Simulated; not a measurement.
**KF: energy against strain**

KF (rock salt, Fm-3m, 19.911 Å³/atom at rest) under an equal strain ε in the (001) plane with the normal axis free, as in a coherent film. PBE in a plane-wave DFT program (PAW, default set), 420 eV, 11×11×11 Γ-centred mesh, Fermi-Dirac smearing 0.05 eV; ions are relaxed within the symmetry of each cell.

Here s stands for strain and y for E less E0.

```
strain (%)  E less E0 (meV/atom)
----------  --------------------
-3.00                          ?
-1.50                       1.99
-1.00                       0.87
-0.50                       0.21
0.00                        0.00
0.50                        0.20
1.00                        0.78
1.50                        1.72
```

Task: Using a parabola, estimate the missing y at s = -3.00 from the other rows, showing the fit.

Result: Least squares gives y = 0.000 - 0.0714·s + 0.8248·s². Residuals (row less fit): 0.027, -0.026, -0.032, 0.000, 0.030, 0.027, -0.029; standard error 0.035 (degrees of freedom: 4). Twice the quadratic coefficient over the volume, 2 × 0.8248 meV × 10⁴ × 0.1602 / 19.911 Å³, is twice the biaxial elastic modulus of this plane = 133 ± 2 GPa. At the withheld row, y = 0.000 - 0.0714 × (-3.0) + 0.8248 × (-3.0)² = 7.637 meV/atom. The calculation gives 8.50 meV/atom, 0.863 meV/atom above the prediction (10.2 % of the range of y in the table). The row lies outside the fitted rows, so this is an extrapolation. From the scatter of the fitted rows alone, a prediction at this place has a standard error of 0.133 meV/atom, so the miss is 6.5 times that.

One order more, fitted to all 13 runs of the series, follows each within 0.01, so the miss is the next term of a smooth law. Rows are the converged runs of the series near zero and its far end; series whose fitted rows scatter by over a few per cent of the range, as at a crossing or softening among them, aren't shown in this form. Most that stay on the fit to the last digits aren't either.
